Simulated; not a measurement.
A junction of GaAs and AlAs (wurtzite type) with the (0001) plane, the lattice of GaAs, an extra in-plane strain of -1 %, plain interfaces has a valence offset of -0.48 eV and a conduction offset of +0.75 eV (AlAs less GaAs; cell of 6/6 layers).

Plane-wave PAW runs of the program at 420 eV without spin–orbit coupling: superlattices relaxed at PBE give the line-up of the potential, and HSE06 the edges of the strained bulks, on coarser meshes and at the points of PBE's edges. Conduction edges are the lowest valleys, and lattices are PBE's, which mostly lie over measured ones. Materials are held in the type named, stable or not, and perovskites are cubic and untilted by symmetry.

The pair is picked from cases where an offset moves by 0.05 eV or more; larger jumps than 0.2 eV per 1 % of strain, or 0.6 eV, are left out as doubtful line-ups.

### Question
How do they change on going to an extra in-plane strain of -3 %, all else kept?

### Answer
The valence offset stays within 0.05 eV, at -0.50 eV, and the conduction offset moves by -0.26 eV to +0.49 eV.
